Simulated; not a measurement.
A structure of (Al,Ga)2O3 alloy cell Al5GaO9 (corundum start) off equilibrium:

```
CELL_PARAMETERS angstrom
      4.85079     0.00000     0.00000
     -2.42539     4.20090     0.00000
      0.00000     0.00000    13.20354
ATOMIC_POSITIONS crystal
  Al 0.00000 0.00000 0.85251
  Al 0.66667 0.33333 0.18014
  Al 0.33333 0.66667 0.52014
  Ga 0.00000 0.00000 0.35933
  Al 0.66667 0.33333 0.68783
  Al 0.33333 0.66667 0.01762
  Al 0.00000 0.00000 0.14653
  Al 0.66667 0.33333 0.48653
  Al 0.33333 0.66667 0.81416
  Al 0.00000 0.00000 0.64905
  Al 0.66667 0.33333 0.97884
  Ga 0.33333 0.66667 0.30733
  O  0.02301 0.65380 0.42137
  O  0.69451 0.99964 0.75073
  O  0.36125 0.33411 0.08099
  O  0.63079 0.97699 0.42137
  O  0.30512 0.30549 0.75073
  O  0.97286 0.63876 0.08099
  O  0.97209 0.33256 0.58567
  O  0.63882 0.66703 0.91593
  O  0.31033 0.01287 0.24530
  O  0.66744 0.63953 0.58567
  O  0.33297 0.97179 0.91593
  O  0.98713 0.29746 0.24530
  O  0.36047 0.02791 0.58567
  O  0.02821 0.36118 0.91593
  O  0.70254 0.68967 0.24530
  O  0.34620 0.36921 0.42137
  O  0.00036 0.69487 0.75073
  O  0.66589 0.02714 0.08099
```

The numbers are results of PBE (plane waves to 420 eV, PAW), not measurements. No spin–orbit coupling. Its k-point mesh 5×5×2, Fermi–Dirac width 0.01 eV.

### Question
What forces act on the atoms (eV/Å, in the order given), and what is the pressure?

### Answer
```tsv
atom	Fx	Fy	Fz
Al1	0.000	0.000	-0.013
Al2	0.000	0.000	0.078
Al3	0.000	0.000	-0.014
Ga4	0.000	0.000	-0.025
Al5	0.000	0.000	0.002
Al6	0.000	0.000	-0.037
Al7	0.000	0.000	0.014
Al8	0.000	0.000	-0.078
Al9	0.000	0.000	0.013
Al10	0.000	0.000	0.037
Al11	0.000	0.000	-0.002
Ga12	0.000	0.000	0.025
O13	-0.027	0.068	-0.004
O14	-0.043	0.020	0.031
O15	-0.075	-0.016	-0.038
O16	0.072	-0.011	-0.004
O17	0.039	0.027	0.031
O18	0.023	0.073	-0.038
O19	0.075	0.016	0.038
O20	0.043	-0.020	-0.031
O21	0.027	-0.068	0.004
O22	-0.051	0.057	0.038
O23	-0.004	0.048	-0.031
O24	0.045	0.057	0.004
O25	-0.023	-0.073	0.038
O26	-0.039	-0.027	-0.031
O27	-0.072	0.011	0.004
O28	-0.045	-0.057	-0.004
O29	0.004	-0.048	0.031
O30	0.051	-0.057	-0.038
```

Pressure: 0.15 GPa.
